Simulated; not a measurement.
# Response to strain in Ge

The reference is Ge in the diamond structure (space group Fd-3m, No. 227; a = 5.6222 Å). Axes: x, y, z lie along the cube axes.

Strains are applied to the cell and any free atomic positions relax.

The values are results of LDA/PAW, no spin-orbit coupling, not measurements.

Candidates:
(a) tensor shear ε_xy = +0.57 %
(b) tensor shear ε_xy = +0.86 %
(c) tensor shear ε_xy = +2.00 %
(d) tensor shear ε_xy = +1.71 %
(e) tensor shear ε_xy = +1.14 %

Notes on the quantities. energy relative to the base: free energy F.

**Question.** Order them by energy relative to the base, highest first.

**Answer.** (c) tensor shear ε_xy = +2.00 % (+6.7 meV/atom), (d) tensor shear ε_xy = +1.71 % (+4.9 meV/atom), (e) tensor shear ε_xy = +1.14 % (+2.2 meV/atom), (b) tensor shear ε_xy = +0.86 % (+1.3 meV/atom), (a) tensor shear ε_xy = +0.57 % (+0.5 meV/atom)

No phonon test of stability was made.
